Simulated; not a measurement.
Terminations of the (001) surface of zinc-blende AlAs, measured from the surface 'β2(2x4): two As dimers on top, one in the trench'. Atoms come from or go to: Al: fcc Al, As: rhombohedral As, H: ½ H2(g). ΔE is the energy of forming the row's surface from that one from these elements. The two reservoirs together are not in equilibrium with AlAs, so where the number of Al atoms changes, ΔE also holds the formation energy of bulk AlAs, and its sign alone does not tell which surface is more stable; the vacuum level's shift is aligned on the shared bottom. No zero-point or thermal terms. These are constructed structures in small cells; real faces may alloy, dewet or reconstruct in larger ones, and not all known structures of the face are among them. Slabs of about 13 Å with all that they carry, Fermi-Dirac smearing of 0.025 eV. Bottom of the slabs: anion dimers, one H a dimer. Relaxed from the named starts with such symmetry as they have, on meshes of like density; energies extrapolated to zero smearing; no spin-orbit coupling, no U. Spin-polarised runs, if any, are marked in brackets, and their order is one that fits the cell; the others ran without spin. A dash marks a value that is undefined for that row (no clear gap, or no work function of a gapped slab) or was not read reliably on its mesh, so a dash under the gap does not show that a surface is metallic.

Computed with PBE (plane waves to 420 eV, PAW).

```json
[
 {"surface": "(2x2) As dimers with one H each", "atoms added per 1x1": "+0.25 Al, +0.5 As, +0.5 H", "ΔE per 1x1 (eV)": "-0.58", "slab gap (eV)": "–", "shift of the vacuum level (eV)": "-0.27"},
 {"surface": "(2x4) single As dimer on a full Al plane", "atoms added per 1x1": "+0.25 Al, -0.25 As", "ΔE per 1x1 (eV)": "(withheld)", "slab gap (eV)": "–", "shift of the vacuum level (eV)": "-0.23"},
 {"surface": "(2x4) single Al dimer on a full Al plane", "atoms added per 1x1": "+0.5 Al, -0.5 As", "ΔE per 1x1 (eV)": "0.60", "slab gap (eV)": "–", "shift of the vacuum level (eV)": "-0.70"},
 {"surface": "(2x2) full plane of buckled As dimers (like top atoms buckled by 0.7 Å)", "atoms added per 1x1": "+0.25 Al, +0.5 As", "ΔE per 1x1 (eV)": "-0.24", "slab gap (eV)": "–", "shift of the vacuum level (eV)": "0.08"},
 {"surface": "β(2x4): three As dimers", "atoms added per 1x1": "+0.25 Al, +0.25 As", "ΔE per 1x1 (eV)": "-0.20", "slab gap (eV)": "–", "shift of the vacuum level (eV)": "0.40"},
 {"surface": "β2(2x4): two As dimers on top, one in the trench", "atoms added per 1x1": "none", "ΔE per 1x1 (eV)": "0.00", "slab gap (eV)": "–", "shift of the vacuum level (eV)": "0.00"},
 {"surface": "(2x2) As dimers with two H each (1 As–As bonds broke; like top atoms buckled by 0.8 Å)", "atoms added per 1x1": "+0.25 Al, +0.5 As, +1 H", "ΔE per 1x1 (eV)": "-0.51", "slab gap (eV)": "–", "shift of the vacuum level (eV)": "-0.30"},
 {"surface": "α(2x4): two As dimers and two Al-Al bonds", "atoms added per 1x1": "+0.25 Al", "ΔE per 1x1 (eV)": "0.07", "slab gap (eV)": "–", "shift of the vacuum level (eV)": "0.05"},
 {"surface": "α2(2x4): one As dimer on top, one in the trench", "atoms added per 1x1": "-0.25 As", "ΔE per 1x1 (eV)": "0.22", "slab gap (eV)": "–", "shift of the vacuum level (eV)": "-0.30"},
 {"surface": "c(4x4): three As ad-dimers on a full As plane", "atoms added per 1x1": "+0.25 Al, +1.25 As", "ΔE per 1x1 (eV)": "(withheld)", "slab gap (eV)": "(withheld)", "shift of the vacuum level (eV)": "-0.03"},
 {"surface": "β(4x2): three Al dimers", "atoms added per 1x1": "-0.5 As", "ΔE per 1x1 (eV)": "0.52", "slab gap (eV)": "–", "shift of the vacuum level (eV)": "-0.81"},
 {"surface": "β2(4x2): two Al dimers on top, one in the trench", "atoms added per 1x1": "-0.25 Al, -0.75 As", "ΔE per 1x1 (eV)": "0.70", "slab gap (eV)": "–", "shift of the vacuum level (eV)": "-0.29"}
]
```

Fill in the missing entries.


- (2x4) single As dimer on a full Al plane, ΔE per 1x1 (eV): 0.27
- c(4x4): three As ad-dimers on a full As plane, ΔE per 1x1 (eV): -0.61
- c(4x4): three As ad-dimers on a full As plane, slab gap (eV): 1.07
